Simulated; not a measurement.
Start from YN in the rock salt structure (space group Fm-3m, No. 225; a = 4.856 Å). Axes: x, y, z lie along the cube axes.

Method: PBEsol, no spin-orbit coupling.

For the base:

| Quantity | Result |
|---|---|
| Band gap | 0.08 eV |
| Shortest interatomic distance | 4.588 bohr |

The change: the cell is compressed by 2.50 % along z with no lateral relaxation, atoms relaxed at fixed cell.

Q: What does the calculation give for the band gap after the change?

A: The band gap goes from 0.08 eV to zero.

Q: How does this affect the energy relative to the base?

A: The energy increases by 11 meV/atom.

The mesh was chosen for an insulator and is coarse for the gapless case. The compressed cell carries an imposed strain; the base is relaxed. Whether these cells are dynamically stable was not tested. All final runs are without spin polarisation. The zero or small gap of YN can change with the level of theory.
